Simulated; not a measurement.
KNbO3, point defects

Take a 15-atom supercell of KNbO3 in the cubic perovskite structure (space group Pm-3m, No. 221) at its relaxed geometry as the base.

```yaml
crystal:
  lattice:
    - [4.02662, -4.02662, -4.02662]
    - [0.00000, 4.02662, -4.02662]
    - [4.02662, 0.00000, 4.02662]
  atoms:
    - { symbol: K, position: [0.00000, 0.00000, 0.00000] }
    - { symbol: K, position: [0.66667, 0.66667, 0.33333] }
    - { symbol: K, position: [0.33333, 0.33333, 0.66667] }
    - { symbol: Nb, position: [0.83333, 0.33333, 0.66667] }
    - { symbol: Nb, position: [0.50000, 0.00000, 0.00000] }
    - { symbol: Nb, position: [0.16667, 0.66667, 0.33333] }
    - { symbol: O, position: [0.66667, 0.16667, 0.33333] }
    - { symbol: O, position: [0.33333, 0.83333, 0.66667] }
    - { symbol: O, position: [0.00000, 0.50000, 0.00000] }
    - { symbol: O, position: [0.00000, 0.50000, 0.50000] }
    - { symbol: O, position: [0.66667, 0.16667, 0.83333] }
    - { symbol: O, position: [0.33333, 0.83333, 0.16667] }
    - { symbol: O, position: [0.00000, 0.00000, 0.50000] }
    - { symbol: O, position: [0.66667, 0.66667, 0.83333] }
    - { symbol: O, position: [0.33333, 0.33333, 0.16667] }
```

One neutral defect a cell, atoms relaxed at fixed cell.

Level of theory: PBE, PAW, 420 eV (without spin-orbit coupling), earlier PAW set.

```csv
variant,pressure,largest displacement of a host atom from its site in the perfect cell
perfect supercell,0.0 GPa,–
Zr on a Nb site,8.1 GPa,0.06 Å
"Te on a O site, symmetric start",23.3 GPa,0.52 Å
Nb on a O site (antisite),12.8 GPa,0.91 Å
K vacancy,-0.1 GPa,0.19 Å
```

Other magnetic orders, which the real material may have, were not ruled out. The cell is small, so the values are those of an ordered compound at a high defect concentration; dilute-limit values will differ. The mesh was chosen for an insulator and is coarse for the gapless case. Defects with a symmetric start kept the site's symmetry and may sit on a saddle; the others started slightly shaken. Starting moments died away, wholly or in part, for Te on a O site; another magnetic solution may exist. No Hubbard U is applied, and correlation can decide whether such a compound is a metal. Many cubic perovskites are stable only at high temperature; tilts and polar distortions were not tested. This is not the structure that KNbO3 has at room temperature and ambient pressure.
